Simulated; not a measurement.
Consider TlBiS2 (space group R-3m, No. 166; a = 4.157 Å, c = 22.334 Å (hexagonal axes)).

Level of theory: PBE, PAW, cutoff 420 eV, scalar-relativistic without spin-orbit coupling.

One change was made to it. Results:

The volume per atom decreases by 5.58 Å³ to 22.28 Å³; the band gap goes from 0.50 eV to zero.

Q: What was done to the base?
A. pressure 30 GPa
B. pressure 4.5 GPa
C. pressure 15 GPa

A: C, pressure 15 GPa. For comparison, the volume per atom in the other runs: pressure 30 GPa gives 19.21 Å³; pressure 4.5 GPa gives 25.45 Å³.

The mesh was chosen for an insulator and is coarse for the gapless case. Spin-orbit coupling, missing from the scalar runs, can matter with Bi and Tl. Load acts through the strain it causes; cell and atoms are relaxed under it. No phonon test of stability was made. Competing high-pressure phases were not computed. The final runs are not spin-polarised. The zero or small gap of TlBiS2 under pressure 15 GPa and TlBiS2 under pressure 4.5 GPa can change with the level of theory.
